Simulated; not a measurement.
System: antifluorite Li2Te. Method: Hartree–Fock (plane waves, PAW).

Settings: plane-wave cutoff 460 eV, 8×8×8 k mesh, Fermi–Dirac smearing 0.01 eV, scalar-relativistic PAW data made under PBE.

Computed at the level's own relaxed cell.

Q: Give the computed bulk modulus, smallest direct gap on the k points sampled, equilibrium lattice constant a and band gap.

A: 
- bulk modulus: 24.0 GPa
- smallest direct gap on the k points sampled: 9.22 eV
- equilibrium lattice constant a: 6.692 Å
- band gap: 8.39 eV (on the SCF k mesh)

Measured, for comparison: lattice constant a 6.517 Å (temperature not stated, no zero-point or thermal correction; as tabulated in Syrotyuk et al. (2015), arXiv:1510.06546). Computed (rounded) less measured: lattice constant a +2.7 %.

Spin–orbit coupling is not included; with these elements it can move the gap by several tenths of an eV or more.

Computing time: roughly 17 core-minutes.
